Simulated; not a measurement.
Antifluorite Li₂S, treated with r²SCAN0 (plane waves, PAW).

Run with plane-wave cutoff 600 eV, 8×8×8 k mesh, scalar-relativistic PAW data made under PBE.

Computed at the level's own relaxed cell.

**Question.** Predict the Voigt–Reuss–Hill bulk modulus, Young modulus, elastic constant C44, elastic constant C11 and elastic constant C12.

**Answer.** 
* **Voigt–Reuss–Hill bulk modulus**: 43.7 GPa
* **Young modulus**: 85.0 GPa
* **elastic constant C44**: 36.8 GPa
* **elastic constant C11**: 90.6 GPa
* **elastic constant C12**: 20.2 GPa

Elastic constants are with the ions relaxed.

Static lattice: no zero-point or thermal effects.
